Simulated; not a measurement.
# Co on the 1x1 (10-10) surface of wurtzite ZnO (cut with top plane O + Zn), one in a 2x1 cell, started at the site 'bridge Zn-Zn (span 3.3 Å) #2'

Host crystal: wurtzite ZnO, with a band gap (PBE, scalar-relativistic without spin-orbit coupling).

Computed with PBE (plane waves to 420 eV, PAW).

Model: 33-atom slab, 9.4 Å thick at the start under the adsorbate (thin: gaps and levels are the slab's own), 3x4x1 mesh, Fermi-Dirac 0.01 eV, dipole correction, 16 atoms held, the rest relaxed; no symmetry held; spin-polarised, ending with about 3.0 μB a cell; orders that need a larger cell were not tried, no spin-orbit, no U, no dispersion correction. At the end it is bonded to O + Zn. In PBE it is, or lies within 0.03 eV of, the lowest of the starts that converged.

- adsorption energy against an atom of hcp Co, ferromagnetic: 2.86 eV
- change of the step from the bottom to the top vacuum level, against the clean slab: -0.66 eV
- energy released by relaxation: 1.19 eV
- height of the binding atom over the mean of the host atoms within 0.3 Å of the top one: 1.417 Å
- magnetic moment of the cell: 3.00 μB
- nearest host atoms of the binding atom: O at 1.86 Å, Zn at 2.48 Å, Zn at 2.94 Å
- largest move of a host atom: 0.60 Å
- note: in the relaxation the adsorbate left its starting site by 1.3 Å
- cost: about 50 core-minutes (a rough figure)

A negative adsorption energy means that the adsorbate is more stable on the surface than in its reference.
